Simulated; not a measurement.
By PBEsol, the system below comes out a metal.

Input:

```
CELL_PARAMETERS angstrom
      3.24458     0.00000     0.00000
      0.00000     3.24458     0.00000
      1.62229    -1.62229     2.29427
ATOMIC_POSITIONS crystal
  Zr 0.50000 0.50000 0.00000
  N  0.00000 0.00000 0.00000
```

Space group of this cell: Fm-3m, rock salt. The cell is taken as given; by PBEsol its mean pressure is -6.1 GPa.

Computed with PBEsol (plane waves, PAW).

Varied: the period of the mesh across the current. Costs are rough processor-time ratios of whole runs on one shared host; the tightest setting serves as the reference and is not exact either. The current runs along the normal of (001), and the conductance is averaged over energies within 0.1 eV of the Fermi level.

```json
[
 {"setting": "8×8", "rough cost against the tightest": "about 1/10", "ballistic conductance per area (both spins) (× 10¹⁵ S/m²)": "1.06"},
 {"setting": "14×14", "rough cost against the tightest": "about 1/10", "ballistic conductance per area (both spins) (× 10¹⁵ S/m²)": "1.07"},
 {"setting": "22×22", "rough cost against the tightest": "about 1/5", "ballistic conductance per area (both spins) (× 10¹⁵ S/m²)": "1.04"},
 {"setting": "34×34", "rough cost against the tightest": "about 1/3", "ballistic conductance per area (both spins) (× 10¹⁵ S/m²)": "1.05"},
 {"setting": "62×62", "rough cost against the tightest": "1", "ballistic conductance per area (both spins) (× 10¹⁵ S/m²)": "1.05"}
]
```

Q: Which is the loosest setting from which on the ballistic conductance per area (both spins) stays within 0.031 × 10¹⁵ S/m² of the tightest one?

A: 8×8; its cost against the tightest setting's is about 1/10. Every setting of the series meets this tolerance; the loosest misses by 0.014 × 10¹⁵ S/m².
